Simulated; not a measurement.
Input:

End structure of Cl on the 1x1 (0001) surface of TiB2 (cut with top plane 2 B), one in a 2x2 cell, started on top of a B atom:

```
CELL_PARAMETERS angstrom
      6.06448     0.00000     0.00000
     -3.03224     5.25199     0.00000
      0.00000     0.00000    29.00000
ATOMIC_POSITIONS crystal
  B  0.16667 0.33333 0.33556
  B  0.16667 0.83333 0.33556
  B  0.66667 0.33333 0.33556
  B  0.66667 0.83333 0.33556
  B  0.33333 0.16667 0.33556
  B  0.33333 0.66667 0.33556
  B  0.83333 0.16667 0.33556
  B  0.83333 0.66667 0.33556
  Ti 0.00000 0.00000 0.38754
  Ti 0.00000 0.50000 0.38754
  Ti 0.50000 0.00000 0.38754
  Ti 0.50000 0.50000 0.38754
  B  0.16667 0.33333 0.44430
  B  0.16667 0.83333 0.44430
  B  0.66667 0.33333 0.44430
  B  0.66667 0.83333 0.44430
  B  0.33333 0.16667 0.44430
  B  0.33333 0.66667 0.44430
  B  0.83333 0.16667 0.44430
  B  0.83333 0.66667 0.44430
  Ti 0.00005 0.00008 0.50012
  Ti 0.00004 0.49996 0.50012
  Ti 0.50001 0.99999 0.49982
  Ti 0.49992 0.49995 0.50012
  B  0.16668 0.33332 0.55595
  B  0.16627 0.83312 0.55544
  B  0.66688 0.33373 0.55544
  B  0.66688 0.83312 0.55543
  B  0.33315 0.16685 0.55560
  B  0.33316 0.66627 0.55561
  B  0.83373 0.16684 0.55561
  B  0.83335 0.66665 0.55587
  Ti 0.00004 0.00002 0.61292
  Ti 0.00003 0.49997 0.61291
  Ti 0.50001 0.99999 0.61032
  Ti 0.49998 0.49996 0.61292
  B  0.16669 0.33331 0.67069
  B  0.16886 0.83441 0.66332
  B  0.66559 0.33114 0.66332
  B  0.66560 0.83440 0.66332
  B  0.33754 0.16246 0.66301
  B  0.33754 0.67502 0.66302
  B  0.82498 0.16246 0.66302
  B  0.83335 0.66665 0.66387
  Cl 0.16639 0.33361 0.73497
```

Set-up: 45 atoms, 9.5 Å thick at the start under the adsorbate (thin: gaps and levels are the slab's own); mesh 5x5x1; 0.1 eV smearing; dipole correction on; single point; on the structure that PBE left under its start's symmetry; no spin, no spin-orbit, no U, no dispersion correction. At the end it is bonded to B. In PBE it is, or lies within 0.03 eV of, the lowest of the starts that converged; the order may differ at this level.

A negative adsorption energy means that the adsorbate is more stable on the surface than in its reference.

Task: Estimate the adsorption energy against ½ Cl2(g) at the same level that r2SCAN, at the PBE geometry run with an electronic-structure code returns for this input.

Result: -1.65 eV

Task: What change of the work function does r2SCAN, at the PBE geometry give?

Result: -0.010 eV

Task: Estimate the work function of the top face that r2SCAN, at the PBE geometry returns for this input.

Result: 6.17 eV
